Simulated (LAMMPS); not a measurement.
An MD run on Ge (diamond structure), 4096 atoms, at 100 K and 0 GPa, heated as the crystal.

All values are model results, not measurements: classical MD, pair style tersoff, file SiCGe.tersoff (SiCGe.tersoff-Si(D)-Ge), run in LAMMPS.

Problem. Give probability per degree against angle (°) as the simulation yields it.

Solution. State found: crystal; no diffusion seen in 30 ps.
| angle (°) | probability per degree, Ge-Ge-Ge |
|---|---|
| 100.5 | 0.0000 |
| 103.5 | 0.0005 |
| 106.5 | 0.0532 |
| 109.5 | 0.2304 |
| 112.5 | 0.0489 |
| 115.5 | 0.0003 |
| 118.5 | 0.0000 |
